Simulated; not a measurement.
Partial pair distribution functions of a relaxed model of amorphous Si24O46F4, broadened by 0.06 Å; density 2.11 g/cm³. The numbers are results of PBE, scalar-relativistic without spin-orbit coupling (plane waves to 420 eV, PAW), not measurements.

A CHGNet melt-quench gave the starting glass, which DFT then relaxed. O and F atoms were pushed apart under 1.9 Å during the dynamics, to hinder bonds among them. The hot cell started wider than the set density and was brought back towards it in steps. It is the lowest in DFT energy of 2 quenches. It is a model cell: composition and starting density were chosen by hand, and all elements were melted together. No dispersion term was used. Its density started from a set value of 2.11 and ended at 2.11 g/cm³. The simulated quench (nominally 1500 K/ps over its main leg) is rapid and tends to freeze in more defects than a deposited or slowly cooled glass has. One small periodic cell is one sample of the glass; other quenches scatter about these values. The volume was held where the preparation left it and the shape relaxed, at a PBE pressure of -0.1 GPa (tension).

| r (Å) | g Si-O | g Si-F | g Si-Si | g O-O |
|---|---|---|---|---|
| 1.35 | 0.01 | 0.00 | 0.00 | 0.00 |
| 1.45 | 0.38 | 0.68 | 0.00 | 0.00 |
| 1.55 | 7.55 | 7.96 | 0.00 | 0.00 |
| 1.65 | 16.67 | 6.27 | 0.00 | 0.00 |
| 1.75 | 3.88 | 0.34 | 0.00 | 0.00 |
| 1.85 | 0.36 | 0.00 | 0.00 | 0.00 |
| 1.95 | 0.01 | 0.00 | 0.00 | 0.00 |
| 2.05 | 0.00 | 0.00 | 0.00 | 0.00 |
| 2.15 | 0.00 | 0.00 | 0.00 | 0.00 |
| 2.25 | 0.00 | 0.00 | 0.10 | 0.09 |
| 2.35 | 0.00 | 0.00 | 0.47 | 0.40 |
| 2.45 | 0.00 | 0.00 | 0.47 | 0.82 |
| 2.55 | 0.01 | 0.00 | 0.43 | 2.87 |
| 2.65 | 0.10 | 0.02 | 0.83 | 6.09 |
| 2.75 | 0.13 | 0.50 | 1.15 | 4.22 |
| 2.85 | 0.15 | 0.65 | 0.88 | 1.39 |
| 2.95 | 0.26 | 0.05 | 2.24 | 0.61 |
| 3.05 | 0.29 | 0.00 | 3.41 | 0.44 |
| 3.15 | 0.51 | 0.02 | 3.44 | 0.64 |
| 3.25 | 0.70 | 0.62 | 2.19 | 0.58 |
| 3.35 | 0.75 | 1.59 | 0.54 | 0.60 |
| 3.45 | 0.83 | 1.33 | 0.03 | 0.43 |
| 3.55 | 1.10 | 1.87 | 0.00 | 0.39 |
| 3.65 | 1.22 | 1.28 | 0.06 | 0.53 |
| 3.75 | 1.31 | 1.14 | 0.38 | 0.54 |
| 3.85 | 1.27 | 1.40 | 0.43 | 0.39 |
| 3.95 | 1.53 | 2.03 | 0.28 | 0.47 |
| 4.05 | 1.78 | 1.24 | 0.49 | 0.56 |
| 4.15 | 2.12 | 1.34 | 0.84 | 0.63 |
| 4.25 | 1.78 | 1.37 | 0.74 | 0.73 |
| 4.35 | 1.30 | 1.23 | 0.54 | 0.92 |
| 4.45 | 0.78 | 1.42 | 0.76 | 1.35 |
| 4.55 | 0.54 | 1.16 | 1.15 | 1.24 |
| 4.65 | 0.54 | 0.81 | 1.11 | 1.15 |
| 4.75 | 0.57 | 0.79 | 0.73 | 1.22 |
| 4.85 | 0.71 | 0.76 | 0.90 | 1.58 |
| 4.95 | 0.66 | 0.60 | 1.18 | 1.39 |
| 5.05 | 0.66 | 1.19 | 1.24 | 1.31 |
| 5.15 | 0.69 | 0.61 | 1.56 | 1.37 |

Within 1.96 Å each Si has 3.83 O neighbours on average.
